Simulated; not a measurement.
BP: response to strain

Base system: BP in the zinc blende structure (space group F-43m, No. 216; a = 4.5483 Å). Axes: x, y, z lie along the cube axes.

Strains are applied to the cell and any free atomic positions relax; under biaxial strain the out-of-plane vector relaxes too; under stress the whole cell relaxes.

All numbers come from PBE/PAW, scalar-relativistic without spin-orbit coupling, earlier PAW set.

Notes on the quantities. pressure: mean of the normal stresses, compression positive; energy relative to the base: free energy F.

| change | pressure | energy relative to the base | gap character | smallest direct gap |
|---|---|---|---|---|
| base | 0.00 GPa | 0 meV/atom | indirect, Γ → Γ–X (83 % along) | 3.39 eV |
| biaxial strain +1.63 %, plane normal [001], relaxed out of plane | -3.91 GPa | +7.2 meV/atom | indirect, Γ → k = (0, 0, 0.417) in the run's primitive reciprocal basis | 3.13 eV |
| isotropic strain −3.43 % | 20.67 GPa | +69 meV/atom | – | 3.57 eV |
| isotropic strain +0.54 % | -2.54 GPa | +1.5 meV/atom | indirect, Γ → Γ–X (83 % along) | 3.37 eV |
| isotropic strain +0.93 % | -4.27 GPa | +4.5 meV/atom | indirect, Γ → Γ–X (83 % along) | 3.36 eV |
| uniaxial strain ε_yy = +0.31 % | -0.50 GPa | +0.1 meV/atom | indirect, Γ → k = (0, 0.417, 0.417) in the run's primitive reciprocal basis | 3.37 eV |
| uniaxial strain ε_zz = −1.31 % | 2.19 GPa | ? | indirect, Γ → k = (0.417, 0.417, 0) in the run's primitive reciprocal basis | 3.28 eV |
| uniaxial strain ε_zz = −0.58 % | 0.95 GPa | ? | indirect, Γ → k = (0.417, 0.417, 0) in the run's primitive reciprocal basis | 3.34 eV |
| tensor shear ε_xy = +2.85 % | 0.39 GPa | +22 meV/atom | indirect, Γ → X | 2.69 eV |
| uniaxial stress, 1 GPa tension along z | – | +0.1 meV/atom | indirect, Γ → k = (0, 0.417, 0.417) in the run's primitive reciprocal basis | 3.37 eV |

Complete the table.


- uniaxial strain ε_zz = −1.31 %, energy relative to the base: +2.2 meV/atom
- uniaxial strain ε_zz = −0.58 %, energy relative to the base: +0.4 meV/atom

Beyond what the load breaks, stability against distortions was not tested. Labels are those of the standard path for the cell's own space group.
